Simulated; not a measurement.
Band offset of BeTe/ZnS (001) on BeTe by the potential line-up, from a (001) superlattice of 6 double layers of BeTe and 6 of ZnS (both in the zinc blende type), in-plane lattice that of BeTe; the last plane of ZnS is replaced by that of BeTe, so both interfaces are alike; the cell holds Be6Te7Zn6S5. Offsets are the edge of ZnS less that of BeTe.

Values marked by level come from PBE (plane waves to 420 eV, PAW); HSE06 (plane waves to 420 eV, PAW). Geometries and values that name no level are of the first. Scalar-relativistic, without spin–orbit coupling; with elements this heavy it can move edges by tenths of an eV. Its k-point mesh 6×6×1, Fermi–Dirac width 0.01 eV. HSE06 ran on meshes of its own (5×5×4); its edges and gaps are taken over the mesh and over extra points off it, mostly where PBE has its edges.

| quantity (eV) | BeTe | ZnS |
|---|---|---|
| valence edge over the bulk's mean potential (HSE06) | 0.481 | 1.362 |
| conduction edge over the same (HSE06) | 3.182 | 4.247 |

In the superlattice the mean electrostatic potential energy in ZnS lies -1.969 eV against that in BeTe (PBE).

### Question
Work out the offsets and the type of alignment.

### Answer
Valence: 1.362 − (0.481) + (-1.969) = -1.09 eV. Conduction: 4.247 − (3.182) + (-1.969) = -0.90 eV. The junction is type II (staggered).
